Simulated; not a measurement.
NiAs-type CoSb, treated with LDA+SOC (PAW).

Excerpt of the program's output:

```
WARN the atoms were moved onto the symmetric positions of the space group found under crystal.symmetry.tolerance 1.0e-5 (fractional …
Crystal: 4 atoms, lattice volume = 68.127 Å³
Basis set: ecut = 520 eV, 1849 PW (Γ), exchange–correlation on 60×60×80 points (8 copies of the dense FFT grid, shifted against one another)
Bands: 78, of which v1, the nominal top of the filled ones, is band 64 counted from 1 (63 counted from 0)
Symmetry: 24 space group operations + 24 with time reversal
k-points: 259 of 3888
Initial density: superposition of atomic densities (chi_scale 0.1, normalization cell, long waves kept (reshape's long-wave potential 0.00 eV rms))
Functional: x = slater, c = lda
spin=Noncollinear: Kerker preconditioning applied to the charge; magnetization (m_x, m_y, m_z) channels mix plain (no charge-response kernel on spin).
SCF 1 converged in 14 iterations: F = -22803.099132 eV  dr2 = 1.18e-10
SCF converged after 14 iterations
Free energy (F): -22803.099132 eV
Internal energy: -22803.076325 eV  (E = F + TS)
E sigma→0 (E₀):  -22803.087729 eV
Fermi energy:    14.848009 eV
--- Forces (eV/Å), atoms counted from 1 ---
  atom   1  Co    -0.00000000     0.00000000     0.00000000
  atom   2  Co     0.00000000    -0.00000000    -0.00000000
  atom   3  Sb     0.00000000    -0.00000000     0.00000000
  atom   4  Sb    -0.00000000     0.00000000     0.00000000
--- Stress (GPa, compression-positive) ---
      -10.605096      -0.000000       0.000000
        0.000000     -10.605096       0.000000
        0.000000       0.000000      -9.365644
  P = ⅓ Tr σ = -10.1919 GPa (-101.919 kbar)
```

Task: Write an input file that could have produced this run (the log leaves some choices open).

Result: One answer among several that fit: 
Input:
```yaml
crystal:
  lattice:
    - [-1.95, -3.377499, 0.0]
    - [-1.95, 3.377499, 0.0]
    - [0.0, 0.0, -5.172]
  atoms:
    - { symbol: Co, position: [0.0, 0.0, 0.5] }
    - { symbol: Co, position: [0.0, 0.0, 0.0] }
    - { symbol: Sb, position: [0.333333, 0.666666, 0.25] }
    - { symbol: Sb, position: [0.666667, 0.333334, 0.75] }
basis:
  ecutwfc: 520
  ecutrho_ratio: 4
  xc_grid: 2
kpoints:
  mp_grid: { grid: [18, 18, 12] }
hamiltonian:
  xc: lda
  dispersion: none
  pseudopotentials: { kind: paw }
scf:
  occupations: { method: fermi_dirac, width: 0.05 }
  convergence: { dr2_threshold: 0.0000000004 }
output:
  forces: true
  stress: true
  eigenvalues: true
magnetization:
  noncollinear: true
  spin_orbit: true
```

The PAW data were made under PBE.

Note: cell and atoms aren't relaxed at this level (pressure -10.2 GPa).

Cost on a shared machine: roughly 7 core-minutes.
